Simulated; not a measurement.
YN under load (space group I4/mmm), r2SCAN with spin-orbit coupling, rigid bands. Condition of this run: uniaxial stress zz = -2 GPa (compression positive) (the target of the relaxation). Band gap 0.55 eV, N_c = 1.05e19 cm⁻³ and N_v = 1.83e19 cm⁻³ at 300 K, conductivity masses along y (a = (0.00, 2.44, 2.46) Å; b = (2.44, 0.00, 2.46) Å; c = (2.44, 2.44, 0.00) Å) of 0.254 mₑ (electrons) and 0.483 mₑ (holes). Take k_BT = 0.02585 eV.

**Question.** What thermal injection velocity √(2k_BT/πm) limits a ballistic channel along the direction named?

**Answer.** 1.07e7 cm/s for electrons and 7.74e6 cm/s for holes, a ratio of √(m_h/m_e) = 1.38, for dilute carriers.

**Question.** A film of it is 3 nm thick, with its normal along the direction named. Estimate the confinement energies in an infinite well.

**Answer.** ħ²π²/(2m t²) = 0.376 eV·nm²/(m/mₑ × t²) gives 164 meV for electrons and 86.5 meV for holes, so the gap would widen to about 0.80 eV. Finite barriers and nonparabolic bands lower this, and with several valleys or bands the heaviest mass along the normal sets the lowest level, not this average.

**Question.** Find the intrinsic carrier density and the intrinsic Fermi level.

**Answer.** n_i = √(N_c N_v) exp(−E_g/2k_BT) = 1.39e19 × exp(−10.64) = 3.3e14 cm⁻³. The level lies (k_BT/2) ln(N_v/N_c) = 7 meV from mid-gap (positive towards the conduction band). Each 0.1 eV added to the gap lowers n_i by a factor of 6.9.

Rigid bands with the computed gap; masses take one relaxation time for all states.
